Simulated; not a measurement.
Take Ta in the bcc (W type) structure (space group Im-3m, No. 229; relaxed with 0.1 eV smearing) as the base.

```xyz
1
Lattice="-1.6603 1.6603 1.6603 1.6603 -1.6603 1.6603 1.6603 1.6603 -1.6603" Properties=species:S:1:pos:R:3 pbc="T T T"
Ta     0.0000     0.0000     0.0000
```

Cartesian axes are those of the cell as printed.

All numbers come from plane-wave PAW DFT at the PBE level (unnamed code 420 eV), no spin-orbit coupling, earlier PAW set.

Before the change:

```
Quantity    Value
--------  -------
Pressure  0.0 GPa
```

One thing is altered: uniaxial strain ε_yy = +4.80 %, all other strain components held at zero; the atoms relax in the strained cell.

### Question
How does this affect the energy relative to the base and pressure?

### Answer
The energy grows by 31 meV/atom; the pressure (mean of the normal stresses, compression positive) goes from zero to -8.2 GPa.

No phonon test of stability was made. The final runs are not spin-polarised.
